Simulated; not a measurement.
Base system: TiSe₂ in the CdI2 type structure (space group P-3m1, No. 164; a = 3.481 Å, c = 5.872 Å; layered, stacked along the Cartesian z axis).

Structures relaxed with PBE-D3(BJ) (PAW; 420 eV plane waves; no SOC).

Base:

Simulated powder pattern, Cu Kα1, λ = 1.54056 Å (kinematic, ideal powder, no thermal factors, no anomalous dispersion; the 8 strongest lines at most, above 2 %, up to 2θ = 90°):

```tsv
2θ (°)	I/Imax (%)	hkl
30.42	12	(002)
33.38	100	(011)
42.97	36	(102)
52.53	26	(110)
55.97	18	(103)
63.69	15	(201)
86.70	11	(114)
87.04	13	(121)
```

The change: full substitution Se → As, then cell and atoms are relaxed.

### Question
Predict the new powder pattern.

### Answer

Simulated powder pattern, Cu Kα1, λ = 1.54056 Å (kinematic, ideal powder, no thermal factors, no anomalous dispersion; the 8 strongest lines at most, above 2 %, up to 2θ = 90°):

```csv
2θ (°),I/Imax (%),hkl
36.39,100,(011)
45.19,49,(102)
45.62,15,(003)
58.99,23,(110)
71.33,13,(201)
72.31,12,(014)
77.30,9.4,(022)
77.61,17,(113)
```

The indices refer to each structure's own conventional cell; one index is shown for lines that coincide.

No phonon test of stability was made. As relaxed here, TiAs2 is a hypothetical phase, not in the database extracts checked. All final runs are without spin polarisation. TiAs2 has a high density of states at the Fermi level and may be magnetic at this level.
